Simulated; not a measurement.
Unnamed-code run on the (111) slab of HfO2 (cut from a parent of space group no. 225; 9 atoms in the cell): self-consistent single point.

Computed with PBE (plane waves, PAW; the unnamed code).

```yaml
crystal:
  lattice:
    - [3.58133, 0.00000, 0.00000]
    - [1.79066, 3.10152, 0.00000]
    - [0.00000, 0.00000, 21.31030]
  atoms:
    - { symbol: Hf, position: [0.66667, 0.66667, 0.36278] }
    - { symbol: Hf, position: [0.00000, 0.00000, 0.50000] }
    - { symbol: Hf, position: [0.33333, 0.33333, 0.63722] }
    - { symbol: O, position: [0.33333, 0.33333, 0.32848] }
    - { symbol: O, position: [0.00000, 0.00000, 0.39709] }
    - { symbol: O, position: [0.66667, 0.66667, 0.46570] }
    - { symbol: O, position: [0.33333, 0.33333, 0.53431] }
    - { symbol: O, position: [0.00000, 0.00000, 0.60291] }
    - { symbol: O, position: [0.66667, 0.66667, 0.67152] }
```

Reference input (self-consistent single point, DFT, PBE, plane waves, default PAW files): basis.ecutwfc = 420 eV; kpoints.mp_grid.grid = 7 7 1; hamiltonian.xc = pbe; hamiltonian.pseudopotentials = {kind: paw} (the program's default PAW files); scf.occupations.method = fermi_dirac; scf.occupations.width = 0.02 eV. This run's input differs from it in these lines:

Unnamed-code input:
```diff
@@ -16,3 +16,3 @@
 basis:
-  ecutwfc: 420.0
+  ecutwfc: 505.0
 kpoints:
```

Output (repeated stretches shortened):

```
SCF iter   1: F=—  HF=-50583.047636 eV  |F-HF|=—  |Δ(HF+E_count)|=         —  Δρ=3.09e-3  dr2=1.94e-2  ethr=1.77e-3  ⟨swp⟩=7.2  Hψ=2152  notcnv=0
all-band conjugate gradients solve this SCF's bands
preconditioner: auto → Resta (q_TF=auto, 2.416 Å⁻¹)
SCF iter   2: F=—  HF=-50583.057680 eV  |F-HF|=—  |Δ(HF+E_count)|=   1.00e-2  Δρ=1.80e-3  dr2=4.82e-3  ethr=1.71e-5  ⟨swp⟩=3.0  Hψ=1314  notcnv=0  defer=32
   [... lines left out ...]
SCF iter   5: F=—  HF=-50583.058019 eV  |F-HF|=—  |Δ(HF+E_count)|=   1.29e-5  Δρ=9.82e-5  dr2=2.16e-5  ethr=1.22e-7  ⟨swp⟩=2.1  Hψ=917  notcnv=0  defer=32
SCF iter   6: F=—  HF=-50583.058299 eV  |F-HF|=—  |Δ(HF+E_count)|=   2.80e-4  Δρ=3.57e-5  dr2=2.84e-6  ethr=1.89e-8  ⟨swp⟩=2.2  Hψ=884  notcnv=0  defer=32
SCF iter   7: F=—  HF=-50583.058302 eV  |F-HF|=—  |Δ(HF+E_count)|=   2.71e-6  Δρ=1.34e-5  dr2=4.46e-7  ethr=2.49e-9  ⟨swp⟩=2.1  Hψ=979  notcnv=0  defer=32
SCF iter   8: F=-50583.058302 eV  HF=-50583.058302 eV  |F-HF|=6.50e-8  |Δ(HF+E_count)|=   2.98e-7  Δρ=4.03e-6  dr2=3.63e-8  ethr=8.77e-11  ⟨swp⟩=14.5  Hψ=2933  notcnv=0
SCF 1 converged in 8 iterations: F = -50583.058302 eV  dr2 = 3.63e-8
Free energy (F): -50583.058302 eV
Internal energy: -50583.058302 eV  (E = F + TS)
E sigma→0 (E₀):  -50583.058302 eV
Fermi energy:    4.892275 eV
--- Forces (eV/Å), atoms counted from 1 ---
  atom   1  Hf    -0.00000000     0.00000000     0.77769024
  atom   2  Hf     0.00000000     0.00000000     0.00000000
  atom   3  Hf     0.00000000    -0.00000000    -0.77769024
  atom   4  O     -0.00000000    -0.00000000    -0.78421777
  atom   5  O      0.00000000     0.00000000     0.31997478
  atom   6  O     -0.00000000    -0.00000000    -0.43383673
  atom   7  O      0.00000000     0.00000000     0.43383673
  atom   8  O     -0.00000000    -0.00000000    -0.31997478
  atom   9  O     -0.00000000     0.00000000     0.78421777
--- Stress (GPa, compression-positive) ---
       -3.156280       0.000000       0.000000
        0.000000      -3.156280      -0.000000
        0.000000      -0.000000       0.281341
  P = ⅓ Tr σ = -2.0104 GPa (-20.104 kbar)
  The stress holds the Pulay correction. Without it, at fixed plane waves, as pw.x and ABINIT print it: P = -2.0192 GPa
```

The run converged in 8 iterations. Against the reference run the free energy falls by 4.5 meV/atom, the largest force hardly changes (0.786 to 0.784 eV/Å) and the gap on the mesh hardly changes (4.257 to 4.258 eV).

The starting cell has typed, rounded lattice constants, without a prior relaxation at this level. The slab is cut from that crystal, and its faces are unrelaxed. Its lattice was rescaled by up to half a per cent. Spin-orbit coupling is off. Spin polarisation is off, though cut faces can carry moments; a gap of a slab can lie between surface states.
